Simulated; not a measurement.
Start from BaTiO3 (space group P4mm, No. 99; a = 3.972 Å, c = 4.113 Å).

The values are results of DFT with r2SCAN, PAW potentials and a 500 eV plane-wave cutoff, no spin-orbit coupling, not measurements.

Carriers are added at fixed cell with a uniform background; the Fermi–Dirac width is that of 300 K.

One change was made to it. Results:

```json
[
 {"quantity": "gap between the host's bands", "base": "2.23 eV", "after": "2.56 eV"},
 {"quantity": "Fermi level relative to the doped band's edge (positive inside the band; to 0.05 eV)", "base": "–", "after": "+0.35 eV"},
 {"quantity": "gap character", "base": "indirect, A → Γ", "after": "indirect, A → Γ"},
 {"quantity": "largest internal atomic displacement", "base": "–", "after": "0.015 Å"}
]
```

What was done to the base?
A. electrons 2.0×10^22 cm⁻³
B. holes 2.0×10^22 cm⁻³
C. holes 1.0×10^22 cm⁻³

C, holes 1.0×10^22 cm⁻³. For comparison, the gap between the host's bands in the other runs: electrons 2.0×10^22 cm⁻³ gives 3.63 eV; holes 2.0×10^22 cm⁻³ gives 2.72 eV.

Charged cell with a jellium background: band edges are those of the host's band count, energies are not comparable with the neutral cell, and many-body gap narrowing is missing. No symmetry-breaking start was tried, so stability is untested. All final runs are without spin polarisation. Labels are those of the standard path for the cell's own space group.
